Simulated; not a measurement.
BaF2 (P6₃/mmc, No. 194, 6 atoms in the cell; start mp-8644; a measured phase of this formula has another space group) was calculated with HSE06+SOC (plane waves, PAW).

Run with plane-wave cutoff 460 eV, 6×6×4 k mesh (along the axes of the cell as run), Fermi–Dirac smearing 0.01 eV, PAW data made under PBE.

Cell (relaxed with PBEsol):

```cif
data_Ba2F4
_chemical_formula_sum 'Ba2 F4'
_space_group_name_H-M_alt 'P 1'
_space_group_IT_number 1
_cell_length_a 4.35747
_cell_length_b 4.35747
_cell_length_c 5.99551
_cell_angle_alpha 90.000
_cell_angle_beta 90.000
_cell_angle_gamma 120.000
loop_
_space_group_symop_operation_xyz
  'x, y, z'
loop_
_atom_site_label
_atom_site_type_symbol
_atom_site_fract_x
_atom_site_fract_y
_atom_site_fract_z
_atom_site_occupancy
Ba1 Ba 0.33333 0.66667 0.25000 1
Ba2 Ba 0.66667 0.33333 0.75000 1
F1 F 0.00000 0.00000 0.50000 1
F2 F 0.00000 0.00000 0.00000 1
F3 F 0.66667 0.33333 0.25000 1
F4 F 0.33333 0.66667 0.75000 1
```

Estimate the band gap, smallest direct gap on the k points sampled and direct gap at Γ that the calculation returns.


- band gap = 8.11 eV (on the SCF k mesh) (indirect)
- smallest direct gap on the k points sampled = 8.32 eV
- direct gap at Γ = 8.50 eV

Note: cell and atoms aren't relaxed at this level (pressure 2.7 GPa).

A start named mp-… is a Materials Project structure, which need not be a measured phase.
